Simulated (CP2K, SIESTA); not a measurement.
A CP2K input for a self-consistent single point of TiO₂ (P1, 6 atoms in the cell) (DFT LDA (Pade form), GPW, DZVP-MOLOPT-SR-GTH basis, GTH-PADE potentials (GTH_POTENTIALS)):

```
&GLOBAL
  PROJECT bulk
  RUN_TYPE ENERGY_FORCE
  PRINT_LEVEL LOW
&END GLOBAL
&FORCE_EVAL
  METHOD Quickstep
  STRESS_TENSOR ANALYTICAL
  &DFT
    BASIS_SET_FILE_NAME BASIS_MOLOPT
    POTENTIAL_FILE_NAME GTH_POTENTIALS
    &QS
      METHOD GPW
      EPS_DEFAULT 1E-10
    &END QS
    &MGRID
      CUTOFF 600
      REL_CUTOFF 60
      NGRIDS 5
    &END MGRID
    &SCF
      SCF_GUESS ATOMIC
      EPS_SCF 1E-6
      MAX_SCF 100
      ADDED_MOS 9
      &DIAGONALIZATION
        ALGORITHM STANDARD
      &END DIAGONALIZATION
      &MIXING
        METHOD BROYDEN_MIXING
        ALPHA 0.2
        NBUFFER 12
      &END MIXING
    &END SCF
    &KPOINTS
      SCHEME MACDONALD 5 5 6 0 0 0.08333333333
    &END KPOINTS
    &XC
      &XC_FUNCTIONAL PADE
      &END XC_FUNCTIONAL
    &END XC
    &PRINT
      &MO
        EIGENVALUES T
        OCCUPATION_NUMBERS T
        NDIGITS 8
        FILENAME mo
        &EACH
          QS_SCF 0
        &END EACH
        ADD_LAST NUMERIC
      &END MO
      &MULLIKEN OFF
      &END MULLIKEN
    &END PRINT
  &END DFT
  &SUBSYS
    &CELL
      ABC 5.50145000 5.50145017 5.50145077
      ALPHA_BETA_GAMMA 139.78573122 139.78573439 58.17877407
      PERIODIC XYZ
    &END CELL
    &COORD
      SCALED
      Ti       0.00351700    -0.02787000    -0.03063800
      Ti       0.74238300     0.25359300     0.49054100
      O        0.97073400     0.48159200     0.54585300
      O        0.20403700     0.21500000    -0.00117900
      O        0.80664700     0.79100100     0.02429200
      O        0.52268200     0.03668300     0.47113000
    &END COORD
    &KIND Ti
      BASIS_SET DZVP-MOLOPT-SR-GTH
      POTENTIAL GTH-PADE-q12
    &END KIND
    &KIND O
      BASIS_SET DZVP-MOLOPT-SR-GTH
      POTENTIAL GTH-PADE-q6
    &END KIND
  &END SUBSYS
  &PRINT
    &FORCES ON
    &END FORCES
    &STRESS_TENSOR ON
    &END STRESS_TENSOR
  &END PRINT
&END FORCE_EVAL
```

**Question.** Give the SIESTA input for the same structure, mesh, smearing and functional.

**Answer.** This is the input that was run; spellings and numerical settings could be chosen otherwise.

```
# files in the folder: Ti.psml O.psml (PseudoDojo LDA standard)
SystemName  TiO2
SystemLabel TiO2

NumberOfAtoms                6
NumberOfSpecies              2
%block ChemicalSpeciesLabel
  1 22 Ti
  2 8 O
%endblock ChemicalSpeciesLabel
LatticeConstant              5.501450 Ang
%block LatticeVectors
    -0.343776641    0.343776641    0.873862345
     0.343776641   -0.343776641    0.873862345
     0.343776641    0.343776641   -0.873862345
%endblock LatticeVectors
AtomicCoordinatesFormat      Bohr
%block AtomicCoordinatesAndAtomicSpecies
    -0.221676254    0.002676913    0.057098453  1
     0.006258043    3.500111687    4.591814929  1
     0.202684112    3.699053839    8.235195928  2
     0.034967843   -0.043395293    3.817610775  2
     0.030900651    0.142737706   14.293746117  2
    -0.053141543    3.420762131    0.801604143  2
%endblock AtomicCoordinatesAndAtomicSpecies

XC.functional                LDA
XC.authors                   PW92
PAO.BasisSize                DZP
PAO.EnergyShift              0.005 Ry
MeshCutoff                   350 Ry
%block kgrid.MonkhorstPack
    5   0   0  0.0
    0   5   0  0.0
    0   0   6  0.0
%endblock kgrid.MonkhorstPack
OccupationFunction           FD
ElectronicTemperature        10 K

MaxSCFIterations             150
SCF.Mixer.Method             Broyden
SCF.Mixer.Weight             0.25
SCF.Mixer.History            6
SCF.DM.Tolerance             1.0E-04
Diag.ParallelOverK           true
WriteForces                  true
Charge.Mulliken              end
```

Basis, cutoffs, solver keys and any potentials are the target program's own. This input uses DFT, LDA PW92, numerical atomic orbitals DZP, PseudoDojo LDA standard norm-conserving potentials (rewritten from UPF to PSML). LDA parametrisations can differ slightly between programs.

The starting cell comes from a database of computed structures (which also holds hypothetical and non-ambient phases and stackings), without a prior relaxation at this level. Its atoms were displaced at random from the sites of space group no. 141.
